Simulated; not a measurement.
Generalised stacking-fault line: Ba (bcc), {110} plane, cut in the gap of 3.55 Å, slip along 1/2<111>

These are PBE (plane waves to 420 eV, PAW) values and carry that method's errors.

One fault in a tilted periodic cell of 4 layers (14.202 Å high, held); atoms relax along the normal alone, which with the held height raises the peaks somewhat. Slip vector 4.348 Å long. k-points: Γ-centred 8×6×3 mesh; occupations: Fermi-Dirac, 0.10 eV; spin polarisation not allowed. Spin-orbit coupling is left out.

```
fraction of slip | γ (mJ/m²)
    0.000 |  0
    0.083 | ## 10
    0.167 | ######### 35
    0.250 | ################# 67
    0.333 | ######################## 95
    0.417 | ############################ 114
    0.500 | ############################## 120
    0.583 | ############################ 114
    0.667 | ######################## 95
    0.750 | ################# 67
    0.833 | ######### 35
    0.917 | ## 10
```

The highest fault energy on the line comes out as 120 mJ/m² at 0.50 of the slip. The inner minima (faults that can rest on this line) is none on the points computed and the steepest rise (ideal shear stress of rigid slip, from neighbouring points) is 0.90 GPa. The pressure of the held cell at the peak is 0.06 GPa.
